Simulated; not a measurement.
## Competing hops of interstitial H in monoclinic ZrO2 strained by -1.5 % along x and y, z held, charge state -1

Defect: interstitial H in monoclinic ZrO2 strained by -1.5 % along x and y, z held, charge state -1. Level of theory: PBE, PAW (plane waves to 420 eV).

96-site cell at the strained lattice (strain from the relaxed PBE one, atoms relaxed), the Γ point alone, smearing 0.01 eV, spin-restricted, no finite-size correction. No zero-point or tunnelling terms. The charge state is imposed; whether it is stable for some Fermi level was not computed. Sites that were not tried may lie lower. At one site or more, about 1.0 electron(s) of the cell lie at energies of the host's conduction band, so they may not be on the defect. On the k-point mesh the defect's levels are only partly filled at one site or more.

Barriers: single points on a 2×2×2 k-point mesh shifted by half a step at the bands' geometries.

```tsv
Route	Start site over the lowest site run (eV)	Hop (Å)	Forward barrier (eV)	Backward barrier (eV)	Neighbours at the start	Neighbours at the saddle	Saddle order	Forward, on the band's own sampling (eV)
a concerted move, in which H travels most	0.00	3.05	0.48	0.48	O at 2.13, O at 2.15, O at 2.17, O at 2.33, 2 O at 2.50; Zr at 1.98, Zr at 2.18, Zr at 2.23 Å	4 O at 2.29, 2 O at 2.64; 2 Zr at 2.08 Å	not checked, on a symmetry element	0.47
```

Paths come from nudged elastic bands with a climbing image.  A band can be held on a symmetry element, so unchecked saddle points there may be too high. A further band (a concerted move, in which H travels most, 2.16 Å) gave 2.40 eV forward on its own sampling, 2.40 eV above the lowest site run, but at one of its points the charge lies in the host's bands or the defect's levels are part-filled, so it is not taken as a result. A further band (a concerted move, in which H travels most, 2.64 Å) gave 1.90 eV forward on its own sampling, 1.90 eV above the lowest site run, but at one of its points the charge lies in the host's bands or the defect's levels are part-filled, so it is not taken as a result. A further band (a direct jump of one H atom (a rearrangement that moves the defect's centre by under 1 Å), 0.92 Å) gave 0.21 eV forward on its own sampling, 1.77 eV above the lowest site run, but at one of its points the charge lies in the host's bands or the defect's levels are part-filled, so it is not taken as a result.
